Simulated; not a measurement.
What uniaxial strain ε_xx = −4.28 % does to TaN

Take TaN in the rock salt structure (space group Fm-3m, No. 225; a = 4.418 Å; relaxed with 0.1 eV smearing) as the base. Axes: x, y, z lie along the cube axes.

Modification: uniaxial strain ε_xx = −4.28 %, all other strain components held at zero; the atoms relax in the strained cell.

Computed with PBE (PAW, no SOC). Settings: 22×22×22 k-points, 0.1 eV Fermi–Dirac smearing.

- Volume per atom: 10.31 Å³ (base 10.78 Å³)
- Space group: I4/mmm (No. 139) (base Fm-3m (No. 225))
- Shortest interatomic distance: 2.114 Å (base 2.209 Å)
- Energy relative to the base (free energy F): +52 meV/atom
- Pressure (mean of the normal stresses, compression positive): 17.6 GPa (base 0.0 GPa)
- Band gap: zero (base zero)
- Stress (xx, yy, zz, yz, xz, xy; compression positive): (39.8, 6.5, 6.5, 0.0, 0.0, 0.0) GPa

Final structure:

```xyz
2
Lattice="0.0000 2.2088 2.2088 2.1142 0.0000 2.2088 2.1142 2.2088 0.0000" Properties=species:S:1:pos:R:3 pbc="T T T"
N      0.0000     0.0000     0.0000
Ta     2.1142     2.2088     2.2088
```

Cost of the whole job for the changed cell (relaxation, final SCF and bands): about 50 core-seconds (a rough figure).

No phonon test of stability was made. All final runs are without spin polarisation. This is not the structure that TaN has at room temperature and ambient pressure.
